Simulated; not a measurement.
Take GaN in the zinc blende structure (space group F-43m, No. 216; a = 4.549 Å) as the base. Axes: x, y, z lie along the cube axes.

The values are results of PBE/PAW, spin-orbit coupling left out, not measurements.

Before the change:

| Property | Value |
|---|---|
| Pressure | 0.00 GPa |

Perturbation: compressive biaxial strain of 1.67 % in the plane normal to [111], as in epitaxy on a mismatched substrate; the out-of-plane cell vector and the atoms relax.

Problem. What happens to the pressure and ratio −ε⊥/ε∥?

Solution. The pressure (mean of the normal stresses, compression positive) goes from zero to 4.86 GPa; the ratio −ε⊥/ε∥ comes out as 0.43.

Whether these cells are dynamically stable was not tested. This is not the structure that GaN has at room temperature and ambient pressure.
